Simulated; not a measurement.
The reference is Os in the hcp (Mg type) structure (space group P6_3/mmc, No. 194; relaxed with 0.1 eV smearing).

```
CELL_PARAMETERS angstrom
      2.75434     0.00000     0.00000
     -1.37717     2.38533     0.00000
      0.00000     0.00000     4.34752
ATOMIC_POSITIONS crystal
  Os 0.33333 0.66667 0.75000
  Os 0.66667 0.33333 0.25000
```

Cartesian axes are those of the cell as printed.

Method: PBE, without spin-orbit coupling, earlier PAW set.

Base values:

```
Property    Value
--------  -------
Pressure  0.0 GPa
```

Perturbation: strain tensor (xx, yy, zz, yz, xz, xy) = (−0.16, −2.43, −1.93, +0.96, +0.27, +0.64) %, atoms relaxed at fixed cell.

Q: How does this affect the pressure?

A: The pressure (mean of the normal stresses, compression positive) goes from zero to 20.9 GPa.

Q: What happens to the energy relative to the base?

A: The energy grows by 54 meV/atom.

Whether these cells are dynamically stable was not tested. The final runs are not spin-polarised.
